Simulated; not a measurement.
This input is the reference run, TiO₂ in the rutile structure (space group P4_2/mnm, No. 136), computed with PBEsol/PAW, spin-orbit coupling left out:

Input:
```yaml
crystal:
  lattice:
    - [4.5911701213, 0, 0]
    - [0, 4.5911701213, 0]
    - [0, 0, 2.9390591412]
  atoms:
    - { symbol: Ti, position: [0, 0, 0] }
    - { symbol: Ti, position: [0.5, 0.5, 0.5] }
    - { symbol: O, position: [0.3044398089, 0.3044398089, 0] }
    - { symbol: O, position: [0.8044398089, 0.1955601911, 0.5] }
    - { symbol: O, position: [0.1955601911, 0.8044398089, 0.5] }
    - { symbol: O, position: [0.6955601911, 0.6955601911, 0] }
basis: { ecutwfc: 420, ecutrho_ratio: 4, xc_grid: 2, fft_grid_basis: typed }
kpoints: { mp_grid: { grid: [10, 10, 16] } }
hamiltonian:
  xc: pbesol
  dispersion: none
  pseudopotentials: { kind: paw }
scf: { occupations: { method: fermi_dirac, width: 0.0259 }, convergence: { dr2_threshold: 0.0000000006 } }
output: { forces: true, stress: true }
checkpoint: { write: state.ck, write_every: 1000 }
```

Problem. Write the input for this change: 0.434 electrons added to each cell, a density of 7.0×10^21 cm⁻³, with a uniform compensating background and a 300 K Fermi–Dirac width. Relax the atoms at fixed cell, to forces below 0.005 eV/Å in at most 30 steps.

Solution. 
Input:
```yaml
crystal:
  lattice:
    - [4.5911701213, 0, 0]
    - [0, 4.5911701213, 0]
    - [0, 0, 2.9390591412]
  atoms:
    - { symbol: Ti, position: [0, 0, 0] }
    - { symbol: Ti, position: [0.5, 0.5, 0.5] }
    - { symbol: O, position: [0.3044398089, 0.3044398089, 0] }
    - { symbol: O, position: [0.8044398089, 0.1955601911, 0.5] }
    - { symbol: O, position: [0.1955601911, 0.8044398089, 0.5] }
    - { symbol: O, position: [0.6955601911, 0.6955601911, 0] }
basis: { ecutwfc: 420, ecutrho_ratio: 4, xc_grid: 2, fft_grid_basis: typed }
kpoints: { mp_grid: { grid: [10, 10, 16] } }
hamiltonian:
  xc: pbesol
  dispersion: none
  pseudopotentials: { kind: paw }
total_charge: -0.433664
scf: { occupations: { method: fermi_dirac, width: 0.0259 }, convergence: { dr2_threshold: 0.0000000006 } }
relax: { f_tol: 0.005, max_steps: 30 }
output: { forces: true, stress: true }
checkpoint: { write: state.ck, write_every: 1000 }
```
This is the input that was run.

Charged cell with a jellium background: band edges are those of the host's band count, energies are not comparable with the neutral cell, and many-body gap narrowing is missing. Whether these cells are dynamically stable was not tested. All final runs are without spin polarisation.
